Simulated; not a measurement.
Registries of Pb-slab on MoTe2 (MoTe2 trigonal-prismatic (1H); layers strained to one cell); energies are over the lowest registry tried, which need not be among these:

A. antiparallel, no shift, started at 2.9 Å; facing Pb over the empty hollow (neither Mo nor Te below), next Pb layer over Te
B. parallel, shifted by (1/3,2/3), started at 2.9 Å; facing Pb over Mo, next Pb layer over Te
C. antiparallel, shifted by (1/3,2/3), started at 2.9 Å; facing Pb over Mo, next Pb layer over the empty hollow

Levels used, each named beside its values: PBE+D3(BJ) (plane waves to 420 eV, PAW); PBE (plane waves to 420 eV, PAW); r2SCAN (plane waves to 500 eV, PAW). Geometries and values that name no level are of the first. No spin–orbit coupling; the runs are not spin-polarised; with elements this heavy it can move edges by tenths of an eV. A dipole correction is on.

**Question.** Order them by energy over the lowest registry, lowest first.

**Answer.** A (0.0 meV/Å²), B (2.7 meV/Å²), C (4.3 meV/Å²)
